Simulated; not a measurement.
Band offset of CaS/LiBr (001) on LiBr by the potential line-up, from a (001) superlattice of 6 layers of CaS and 6 of LiBr (both in the rock salt type), in-plane lattice that of LiBr; the cell holds Ca6S6Li6Br6. Offsets are the edge of LiBr less that of CaS.

Levels used, each named beside its values: PBE (plane waves to 420 eV, PAW); HSE06 (plane waves to 420 eV, PAW). Geometries and values that name no level are of the first. Scalar-relativistic, without spin–orbit coupling; PBE gaps are too small against experiment. Its k-point mesh 6×6×1, Fermi–Dirac width 0.01 eV. HSE06 ran on meshes of its own (5×5×4); its edges and gaps are taken over the mesh and over extra points off it, mostly where PBE has its edges.

```json
[
 {"quantity (eV)": "valence edge over the bulk's mean potential (HSE06)", "CaS": "2.460", "LiBr": "-0.120"},
 {"quantity (eV)": "conduction edge over the same (HSE06)", "CaS": "5.729", "LiBr": "6.011"}
]
```

In the superlattice the mean electrostatic potential energy in LiBr lies +1.573 eV against that in CaS (PBE).

Question: Work out the offsets and the type of alignment.

Answer: Valence: -0.120 − (2.460) + (+1.573) = -1.01 eV. Conduction: 6.011 − (5.729) + (+1.573) = +1.86 eV. The junction is type I (straddling).
